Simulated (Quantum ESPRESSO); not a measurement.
A series of runs on GeSe (Pnma, 8 atoms in the cell)

```
CELL_PARAMETERS angstrom
     11.27967     0.00000     0.00000
      0.00000     3.79514     0.00000
      0.00000     0.00000     4.67415
ATOMIC_POSITIONS crystal
  Ge 0.12910 0.25000 0.11900
  Ge 0.87090 0.75000 0.88100
  Ge 0.37090 0.75000 0.61900
  Ge 0.62910 0.25000 0.38100
  Se 0.84928 0.25000 0.51547
  Se 0.15072 0.75000 0.48453
  Se 0.65072 0.75000 0.01547
  Se 0.34928 0.25000 0.98453
```

Base run A: PBE, PSlibrary ultrasoft (PBE) pseudopotentials (Quantum ESPRESSO 7.5), self-consistent single point.

Its settings: ecutwfc = 30 Ry; ecutrho = 180 Ry; occupations = fixed; potentials = {Ge: Ge.pbe-n-rrkjus_psl.1.0.0.UPF, Se: Se.pbe-n-rrkjus_psl.1.0.0.UPF}; K_POINTS = automatic 2 4 3 0 0 0; nbnd = 28; conv_thr = 1e-10 Ry; mixing_beta = 0.7.

The starting cell comes from a database of computed structures (which also holds hypothetical and non-ambient phases and stackings), without a prior relaxation at this level. Its lattice was rescaled by a random factor within 2.5 % of one.

ΔF is the free energy per atom less that of run A. 

```json
[
 {"run": "A", "change": "base", "ΔF (meV/atom)": "0.00", "pressure (GPa)": "1.39", "largest force (eV/Å)": "0.267", "gap on the mesh (eV)": "0.863"},
 {"run": "B", "change": "lattice scaled by 0.97", "ΔF (meV/atom)": "57.4", "pressure (GPa)": "7.37", "largest force (eV/Å)": "1.052", "gap on the mesh (eV)": "0.647"},
 {"run": "C", "change": "lattice scaled by 0.97; ecutwfc: 30 Ry → 18 Ry; ecutrho: 180 Ry → 108 Ry", "ΔF (meV/atom)": "83.8", "pressure (GPa)": "7.24", "largest force (eV/Å)": "1.098", "gap on the mesh (eV)": "0.647"},
 {"run": "D", "change": "lattice scaled by 0.985", "ΔF (meV/atom)": "18.9", "pressure (GPa)": "4.08", "largest force (eV/Å)": "0.637", "gap on the mesh (eV)": "0.762"},
 {"run": "E", "change": "lattice scaled by 0.985; ecutwfc: 30 Ry → 18 Ry; ecutrho: 180 Ry → 108 Ry", "ΔF (meV/atom)": "43.6", "pressure (GPa)": "3.93", "largest force (eV/Å)": "0.673", "gap on the mesh (eV)": "0.763"},
 {"run": "F", "change": "lattice scaled by 1.015", "ΔF (meV/atom)": "-2.1", "pressure (GPa)": "-0.82", "largest force (eV/Å)": "0.068", "gap on the mesh (eV)": "0.950"},
 {"run": "G", "change": "lattice scaled by 1.015; ecutwfc: 30 Ry → 18 Ry; ecutrho: 180 Ry → 108 Ry", "ΔF (meV/atom)": "19.6", "pressure (GPa)": "-0.99", "largest force (eV/Å)": "0.050", "gap on the mesh (eV)": "0.951"},
 {"run": "H", "change": "lattice scaled by 1.03", "ΔF (meV/atom)": "10.5", "pressure (GPa)": "-2.61", "largest force (eV/Å)": "0.361", "gap on the mesh (eV)": "1.024"},
 {"run": "I", "change": "lattice scaled by 1.03; ecutwfc: 30 Ry → 18 Ry; ecutrho: 180 Ry → 108 Ry", "ΔF (meV/atom)": "31.3", "pressure (GPa)": "-2.79", "largest force (eV/Å)": "0.347", "gap on the mesh (eV)": "1.024"},
 {"run": "J", "change": "ecutwfc: 30 Ry → 18 Ry; ecutrho: 180 Ry → 108 Ry", "ΔF (meV/atom)": "23.0", "pressure (GPa)": "1.22", "largest force (eV/Å)": "0.293", "gap on the mesh (eV)": "0.863"}
]
```

Run H against A: The free energy rises by 10.5 meV/atom, the pressure goes from 1.39 to -2.61 GPa, the largest force goes from 0.267 to 0.361 eV/Å and the gap on the mesh goes from 0.863 to 1.024 eV.

Run D against A: The free energy goes up by 18.9 meV/atom, the pressure goes from 1.39 to 4.08 GPa, the largest force goes from 0.267 to 0.637 eV/Å and the gap on the mesh goes from 0.863 to 0.762 eV.
